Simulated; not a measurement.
Starting geometry of a relaxation of a model of amorphous Zn30O12N12, as a machine-learned potential (CHGNet) left it. It is a model cell: composition and starting density were chosen by hand, and all elements were melted together.

```
CELL_PARAMETERS angstrom
      8.90395     0.00000     0.00000
      0.00000     8.90395     0.00000
      0.00000     0.00000     8.90395
ATOMIC_POSITIONS crystal
  Zn 0.55612 0.21426 0.53694
  Zn 0.22005 0.70584 0.53693
  Zn 0.52352 0.89467 0.94140
  Zn 0.13601 0.26755 0.03409
  Zn 0.74301 0.00217 0.67286
  Zn 0.94248 0.97227 0.05016
  Zn 0.59500 0.67574 0.65924
  Zn 0.04295 0.66333 0.20069
  Zn 0.41008 0.14910 0.83895
  Zn 0.41451 0.49572 0.04084
  Zn 0.70941 0.62660 0.29328
  Zn 0.51140 0.19714 0.15593
  Zn 0.93449 0.21897 0.74475
  Zn 0.24037 0.02122 0.15638
  Zn 0.16749 0.05746 0.72240
  Zn 0.41453 0.50418 0.37347
  Zn 0.19134 0.80806 0.89102
  Zn 0.95924 0.08732 0.36252
  Zn 0.01529 0.52244 0.82066
  Zn 0.80533 0.43321 0.56782
  Zn 0.66933 0.35391 0.85652
  Zn 0.66159 0.95198 0.26166
  Zn 0.06942 0.39347 0.38563
  Zn 0.28021 0.15138 0.42374
  Zn 0.28605 0.40949 0.70393
  Zn 0.83811 0.34090 0.11627
  Zn 0.36582 0.79033 0.23281
  Zn 0.43481 0.92514 0.59027
  Zn 0.76530 0.68768 0.96005
  Zn 0.90924 0.77077 0.58032
  O  0.46726 0.28857 0.35026
  O  0.03463 0.38921 0.61708
  O  0.81374 0.13065 0.19441
  O  0.80370 0.80781 0.15296
  O  0.28526 0.89457 0.42824
  O  0.40211 0.57459 0.60062
  O  0.95073 0.99034 0.55918
  O  0.21060 0.45253 0.91995
  O  0.19347 0.57309 0.35903
  O  0.08186 0.71044 0.71287
  O  0.61587 0.99016 0.48053
  O  0.90868 0.49736 0.25726
  N  0.72782 0.24803 0.66999
  N  0.13732 0.82914 0.10014
  N  0.13131 0.19759 0.26541
  N  0.75644 0.63423 0.51272
  N  0.03976 0.11437 0.90205
  N  0.68268 0.82526 0.80514
  N  0.33192 0.20583 0.63186
  N  0.50168 0.61675 0.20185
  N  0.34916 0.92975 0.79382
  N  0.83338 0.47844 0.93650
  N  0.49429 0.30276 0.96916
  N  0.47203 0.97835 0.13989
```

All values below come from PBE, scalar-relativistic without spin-orbit coupling (plane waves to 420 eV, PAW). Sampling: one k-point at (1/4, 1/4, 1/4); Fermi-Dirac width 0.02 eV; no spin polarisation. The cell may change its volume, not its shape.

Neighbours within Zn-Zn 2.68 Å, Zn-O 2.56 Å, Zn-N 2.38 Å, O-O 1.58 Å, O-N 1.64 Å, N-N 1.70 Å count as bonded. Two cations that share two anions don't count as bonded, nor two that share one unless they lie closer than Zn-Zn 2.61 Å.

Q: What does the relaxation do?

A: The energy falls by 12 meV/atom in 14 steps, and the largest force component goes from 0.37 to 0.030 eV/Å. Self-consistency was reached. The volume changes by -0.2 %, to 704.4 Å³ (the energy change holds a step of up to some meV/atom where a fresh plane-wave basis is taken at the new cell). Stress components of up to 3.0 GPa stay. Mean coordination at one set of cut-offs (metal atoms count anions alone where O, N, F or Cl are present): Zn 3.47 to 3.37, O 4.17 to 4.08, N 4.50 to 4.33.

Q: How do the atoms move (Å, apart from the cell's own change and a common shift)?

A: 
```
atom     dx     dy     dz
----  -----  -----  -----
Zn24  -0.17   0.61  -0.11
Zn27   0.61  -0.09   0.04
O33   -0.28   0.37   0.29
Zn14  -0.02  -0.38   0.38
Zn23  -0.30   0.24   0.34
Zn8    0.39  -0.22  -0.07
O35    0.09  -0.34  -0.21
Zn6    0.15  -0.23  -0.15
N50    0.21  -0.22  -0.02
Zn28  -0.19   0.11  -0.20
O39    0.10  -0.26   0.05
N45   -0.01  -0.22  -0.15
Zn20  -0.23   0.07   0.09
Zn11   0.22   0.07  -0.06
N44   -0.01  -0.16  -0.16
Zn15  -0.16  -0.02  -0.15
Zn13  -0.17   0.04   0.13
O32   -0.11   0.00   0.19
Zn16   0.17  -0.01   0.08
Zn17   0.17  -0.03  -0.08
N49   -0.15   0.04  -0.09
Zn22   0.06   0.16  -0.01
Zn2    0.08  -0.15  -0.01
Zn7    0.01   0.16  -0.03
O34    0.01   0.16   0.02
Zn18  -0.08   0.13  -0.04
N51    0.00   0.04  -0.15
O36    0.12  -0.06   0.06
Zn9   -0.11   0.00  -0.08
Zn4   -0.03  -0.13   0.03
O42    0.13   0.02  -0.02
N52   -0.11   0.08   0.01
Zn3    0.00   0.12  -0.05
N53   -0.08  -0.09  -0.05
O38   -0.05  -0.03   0.11
Zn10  -0.02  -0.12   0.05
Zn26  -0.06   0.11   0.00
Zn19  -0.04   0.05   0.10
Zn21  -0.09   0.06   0.01
Zn1   -0.09  -0.06  -0.01
N43   -0.10   0.04  -0.02
Zn29  -0.02   0.10   0.04
Zn25  -0.06   0.01   0.09
N47   -0.09  -0.03  -0.03
N48    0.02   0.08   0.01
O37    0.07   0.04  -0.03
O40    0.07  -0.04  -0.02
Zn30   0.07   0.02   0.01
Zn12   0.07  -0.02   0.00
N46    0.03   0.06  -0.02
Zn5    0.00   0.00  -0.06
O41   -0.04  -0.03   0.01
N54   -0.02  -0.02  -0.02
O31    0.02  -0.01  -0.02
```
